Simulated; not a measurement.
# One base run on H₄CSN₂ (P1, 32 atoms in the cell) and variants with one or two settings moved

```xyz
32
Lattice="4.1380 0.0000 0.0000 0.0000 7.0740 0.0000 -1.6383 0.0000 12.9871" Properties=species:S:1:pos:R:3 pbc="T T T"
H      2.2293     2.1462     0.7886
H      1.0635     5.6824     5.7139
H      0.2734     4.9140    12.1438
H      1.4351     1.4061     7.2983
H      2.2337     2.6742     2.2077
H      1.1216     6.1809     4.2634
H      0.3066     4.3947    10.8040
H      1.3405     0.8994     8.6840
C      0.1263     5.8331     1.4609
C      3.1591     2.3293     5.0720
C      2.3553     1.2278    11.5387
C     -0.6794     4.7644     7.9904
N      0.5170     5.0137     0.7367
N      2.8308     1.4853     5.7740
N      2.0226     2.0422    12.2537
N     -0.3112     5.6413     7.2380
H      1.1466     3.0662     1.1625
H      2.1797     6.6261     5.3391
H      1.3624     4.0149    11.7806
H      0.2992     0.4389     7.6472
N      1.6718     2.4175     1.4730
N      1.6241     5.9217     5.0124
N      0.8295     4.6817    11.5319
N      0.8564     1.1379     7.9578
H      1.1663     1.6441     1.6623
H      2.1520     5.2048     4.8165
H      1.3304     5.4470    11.3016
H      0.3782     1.8633     8.1660
S      3.7421     7.0012     2.5474
S     -0.4254     3.4291     3.9337
S     -1.2874     0.0719    10.4722
S      2.9444     3.5826     9.0206
```

Base run A: r2SCAN, default PAW files made with PBE, self-consistent single point.

Its settings: basis.ecutwfc = 500 eV; kpoints.mp_grid.grid = 4 3 2; hamiltonian.xc = r2scan; hamiltonian.pseudopotentials = {kind: paw} (the program's default PAW files); scf.occupations.method = gaussian; scf.occupations.width = 0.136 eV.

The starting cell comes from a database of published, mostly measured structures (it also holds non-ambient and calculated ones), without a prior relaxation at this level. Its atoms were displaced at random from the sites of space group no. 14. The crystal is ammonium thiocyanate, NH₄SCN. Its N–H bonds are too short here, which gives forces far above 1 eV/Å and much of the pressure of about 13 GPa. That pressure therefore doesn't tell how far the cell is from its equilibrium volume. The program's pressure includes its estimate of the finite-basis (Pulay) stress.

ΔF is the free energy per atom less that of run A. 

Run A gave: pressure (GPa) 12.77; largest force (eV/Å) 11.873; gap on the mesh (eV) 4.683; k-points 14.

Runs:
- B: scf.convergence.dr2_threshold: default (1e-07 eV) → 1e-05 eV
- C: kpoints.mp_grid.grid: 4 3 2 → 9 5 3
- D: scf.occupations.width: 0.136 eV → 0.025 eV
- E: scf.mixing.algorithm: default (the program chose MSR1) → broyden
- F: scf.mixing.algorithm: default (the program chose MSR1) → broyden; scf.mixing.beta: default → 0.05
- G: scf.algorithm: default → direct_min

Problem. What does run C change against A?

Solution. The free energy is nearly the same (within 1 meV/atom), the pressure stays at 12.77 GPa, the largest force stays at 11.873 eV/Å and the gap on the mesh goes from 4.683 to 4.669 eV.

| run | ΔF (meV/atom) | pressure (GPa) | largest force (eV/Å) | gap on the mesh (eV) | k-points |
|---|---|---|---|---|---|
| A | 0.00 | 12.77 | 11.873 | 4.683 | 14 |
| B | 0.00 | 12.77 | 11.874 | 4.683 | 14 |
| C | -0.01 | 12.77 | 11.873 | 4.669 | 68 |
| D | 0.00 | 12.77 | 11.873 | 4.683 | 14 |
| E | 0.00 | 12.77 | 11.873 | 4.683 | 14 |
| F | 0.00 | 12.77 | 11.873 | 4.683 | 14 |
| G | 0.00 | 12.77 | 11.873 | 4.683 | 14 |

Keys are those of the program.
